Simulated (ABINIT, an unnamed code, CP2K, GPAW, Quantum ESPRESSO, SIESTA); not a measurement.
## One structure in several programs: TiAl (P1, 2 atoms in the cell)

Self-consistent single point.

```
TiAl
1.0
    2.83000     0.00000     0.00000
    0.00000     2.83000     0.00000
    0.00000     0.00000     4.07000
Ti Al
1 1
Direct
  0.00372   0.98463   0.01185
  0.49628   0.51537   0.48815
```

Shared settings, as the unnamed code writes them: kpoints.mp_grid.grid = 8 8 6; scf.occupations.method = fermi_dirac; scf.occupations.width = 0.136 eV. Potentials and cutoffs stand in the table.

| code | model | pressure (GPa) | largest force (eV/Å) | cutoff |
|---|---|---|---|---|
| SIESTA | LDA PW92, numerical atomic orbitals TZP, PseudoDojo LDA standard norm-conserving potentials (rewritten from UPF to PSML) | -8.13 | 0.590 | grid 300 Ry |
| CP2K | LDA (Pade form), GPW, TZVP-MOLOPT-SR-GTH basis, GTH-PADE potentials (GTH_POTENTIALS) | -6.52 | 0.617 | grid 600 Ry |
| unnamed code | LDA (PW92), default PAW files made with PBE | -6.36 | 0.620 | default |
| Quantum ESPRESSO | LDA (PZ), GBRV 1.5 ultrasoft (LDA) pseudopotentials | -6.41 | 0.625 | 50 Ry |
| ABINIT | LDA (PW92), norm-conserving pseudopotentials (PseudoDojo nc-sr-04 LDA standard) | -6.53 | 0.619 | 42 Ha |
| GPAW | LDA (Perdew-Wang 92), GPAW PAW datasets LDA (gpaw-data 1.0.1) | -6.11 | 0.626 | 800 eV |

On the unnamed code's run: spin polarisation is off.

The spread over the programs that give each value: pressure within 2.02 GPa; largest force within 0.036 eV/Å.

SIESTA and CP2K use small atom-centred bases, whose incompleteness enters pressures, forces and empty levels differently from a plane-wave cutoff. The unnamed code's pressure is given at a fixed set of plane waves, as the other plane-wave codes print theirs; with its correction for the finite basis it is -6.31 GPa. The same LDA comes in different parametrisations, which differ slightly. In the pressure, SIESTA (by 1.75) lies more than 1 GPa from the median of the plane-wave programs.

The starting cell has typed, rounded lattice constants, without a prior relaxation at this level. Its atoms were displaced at random from the sites of space group no. 123.

Left out of this page: Elk (not drawn, or without a comparable value).

Keys are those of the unnamed code.
